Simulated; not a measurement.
The reference is K2S in the anti-fluorite structure (space group Fm-3m, No. 225; a = 7.336 Å).

Structures relaxed with PBEsol, scalar-relativistic without spin-orbit coupling.

Base:

Simulated powder pattern, Cu Kα, λ = 1.54184 Å (kinematic, ideal powder, no thermal factors, no anomalous dispersion; the 14 strongest lines at most, above 2 %, up to 2θ = 90°):

```tsv
2θ (°)	I/Imax (%)	hkl
20.97	23	(111)
24.27	23	(200)
34.58	100	(220)
40.80	9.9	(311)
42.70	6.2	(222)
49.71	16	(400)
54.52	3.9	(331)
56.06	7.2	(420)
61.97	30	(422)
66.19	2.8	(511)
72.95	8.8	(440)
76.88	2.8	(531)
78.18	2.8	(442)
83.31	12	(620)
```

Perturbation: a negative pressure, −2 GPa.

After the change:

Simulated powder pattern, Cu Kα, λ = 1.54184 Å (kinematic, ideal powder, no thermal factors, no anomalous dispersion; the 14 strongest lines at most, above 2 %, up to 2θ = 90°):

```csv
2θ (°),I/Imax (%),hkl
20.05,23,(111)
23.19,23,(200)
33.02,100,(220)
38.93,10.0,(311)
40.74,6.3,(222)
47.40,16,(400)
51.95,3.9,(331)
53.41,7.5,(420)
58.98,30,(422)
62.95,2.9,(333)
69.28,9.0,(440)
74.16,2.9,(442)
78.92,12,(620)
88.24,3.2,(444)
```

The indices refer to the base's conventional cell; one index is shown for lines that coincide.

Load acts through the strain it causes; cell and atoms are relaxed under it. Stability against distortions was not tested.
